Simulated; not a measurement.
**monoclinic HfO2 (0 0 1) on alpha cristobalite (1 1 0) (film strained to the substrate, started from cuts of the bulks and a machine-learned relaxation; slabs Si14O32 and Hf24O48, which can lie off the formulas)**

A periodic stack without vacuum, monoclinic HfO2 (0 0 1) on alpha cristobalite (1 1 0) (film strained to the substrate, started from cuts of the bulks and a machine-learned relaxation; slabs Si14O32 and Hf24O48, which can lie off the formulas): substrate slab Si14O32, film Hf24O48, surface cells [[0, 1], [-1, 0]] and [[-1, 1], [-1, -1]], film strained by -3.4 and -1.8 %, outermost planes O/O and Hf/Hf as cut, which need not be the usual terminations and can put a slab off its formula.

The start was prepared with a machine-learned potential, and the result is one local minimum, with the in-plane cell held and forces under 0.04 eV/Å; the film can end far from its bulk form.

Computed with PBE (plane waves to 420 eV, PAW). Scalar-relativistic, without spin–orbit coupling; the runs are not spin-polarised; PBE gaps are too small against experiment. Its k-point mesh 3×3×1, Fermi–Dirac width 0.05 eV.

- interface area = 51.0 Å²
- period = 31.62 Å
- heights between the nearest atoms of the two slabs at the two interfaces = 1.02 and 1.02 Å
- Hf–O contacts across the interfaces within 1.22 times the sum of covalent radii = 8, mean 2.10 Å
- Hf–Si contacts across the interfaces within 1.22 times the sum of covalent radii = 4, mean 3.33 Å
- O–O contacts across the interfaces within 1.22 times the sum of covalent radii = 2, mean 1.49 Å

```
CELL_PARAMETERS angstrom
      7.18786    -0.00249     0.09820
     -0.00079     7.09583     0.22531
      0.43619     3.40370    31.74915
ATOMIC_POSITIONS crystal
  Si 0.06360 0.73087 0.11976
  Si 0.54028 0.24554 0.11906
  Si 0.81501 0.50998 0.06513
  Si 0.33865 0.99989 0.05695
  O  0.45742 0.87472 0.02695
  O  0.97024 0.56153 0.09815
  O  0.62270 0.44097 0.09182
  O  0.78501 0.68600 0.02756
  O  0.47464 0.09422 0.08868
  O  0.17737 0.87498 0.08481
  O  0.23317 0.15943 0.02525
  O  0.89434 0.33754 0.04188
  Si 0.54627 0.65582 0.23475
  Si 0.03428 0.15830 0.23703
  Si 0.29125 0.44659 0.17979
  Si 0.79581 0.95912 0.17510
  O  0.89441 0.83913 0.14121
  O  0.46612 0.49619 0.20795
  O  0.12253 0.34930 0.21033
  O  0.21058 0.64330 0.15512
  O  0.95633 0.01592 0.20611
  O  0.63574 0.83329 0.20339
  O  0.70026 0.14855 0.15043
  O  0.36159 0.30119 0.14760
  Si 0.01605 0.57962 0.35253
  Si 0.51260 0.08229 0.35259
  Si 0.77195 0.36598 0.29511
  Si 0.27732 0.86477 0.29357
  O  0.37526 0.72761 0.26301
  O  0.92943 0.41816 0.32749
  O  0.59157 0.26741 0.32156
  O  0.70624 0.55917 0.26606
  O  0.43157 0.92306 0.32610
  O  0.10284 0.75465 0.31990
  O  0.19750 0.05510 0.26615
  O  0.86097 0.21457 0.26670
  Si 0.30741 0.32724 0.40882
  Si 0.80837 0.83129 0.40816
  O  0.84800 0.65713 0.38123
  O  0.49564 0.40919 0.42567
  O  0.17804 0.23703 0.45367
  O  0.18036 0.48840 0.38287
  O  0.99511 0.91449 0.42537
  O  0.67960 0.73778 0.45301
  O  0.68007 0.99108 0.38205
  O  0.34343 0.15056 0.38237
  Hf 0.21299 0.17580 0.55262
  Hf 0.71333 0.67581 0.55255
  Hf 0.02508 0.94978 0.48671
  Hf 0.52524 0.44930 0.48673
  Hf 0.24380 0.71037 0.56588
  Hf 0.74348 0.21022 0.56590
  Hf 0.03359 0.38308 0.63760
  Hf 0.53386 0.88289 0.63773
  O  0.19174 0.42103 0.57740
  O  0.69108 0.92103 0.57731
  O  0.07420 0.66985 0.62317
  O  0.57424 0.16974 0.62330
  O  0.99108 0.72876 0.53548
  O  0.49097 0.22893 0.53551
  O  0.22498 0.35782 0.48636
  O  0.72574 0.85721 0.48603
  O  0.28268 0.95322 0.59892
  O  0.78240 0.45320 0.59884
  O  0.98535 0.14019 0.60781
  O  0.48507 0.64014 0.60797
  O  0.95241 0.13527 0.52511
  O  0.45276 0.63547 0.52503
  O  0.26456 0.94682 0.51634
  O  0.76459 0.44672 0.51624
  Hf 0.27380 0.15959 0.72340
  Hf 0.77457 0.66047 0.72343
  Hf 0.06358 0.90537 0.65206
  Hf 0.56295 0.40537 0.65217
  Hf 0.30467 0.68290 0.73745
  Hf 0.80479 0.18591 0.73713
  Hf 0.09200 0.35673 0.80892
  Hf 0.59636 0.85947 0.80859
  O  0.26366 0.39532 0.75190
  O  0.75725 0.89931 0.75074
  O  0.14047 0.64315 0.79555
  O  0.63998 0.14678 0.79696
  O  0.05346 0.71063 0.71009
  O  0.55272 0.21140 0.71025
  O  0.28369 0.35441 0.66502
  O  0.78461 0.85324 0.66468
  O  0.34881 0.92561 0.76845
  O  0.84958 0.42677 0.76788
  O  0.05228 0.11368 0.77715
  O  0.55290 0.61426 0.77823
  O  0.01682 0.13288 0.69279
  O  0.51788 0.63234 0.69314
  O  0.32176 0.93104 0.68292
  O  0.82144 0.43136 0.68277
  Hf 0.33080 0.13004 0.89510
  Hf 0.83318 0.64012 0.89560
  Hf 0.12298 0.87982 0.82303
  Hf 0.61904 0.38356 0.82448
  Hf 0.37922 0.67545 0.90734
  Hf 0.87212 0.16125 0.90701
  Hf 0.01012 0.24367 0.99289
  Hf 0.64763 0.83738 0.98169
  O  0.35722 0.38013 0.93298
  O  0.82260 0.88142 0.92124
  O  0.23630 0.46655 0.95820
  O  0.79298 0.08550 0.97870
  O  0.11835 0.69069 0.88342
  O  0.60568 0.20998 0.88668
  O  0.33958 0.34200 0.84000
  O  0.84755 0.82875 0.83560
  O  0.41618 0.90188 0.93772
  O  0.91009 0.41066 0.93830
  O  0.12258 0.12516 0.93916
  O  0.61767 0.60890 0.94498
  O  0.07300 0.11103 0.86042
  O  0.57594 0.61966 0.86222
  O  0.38226 0.91819 0.85371
  O  0.87856 0.41124 0.85296
```
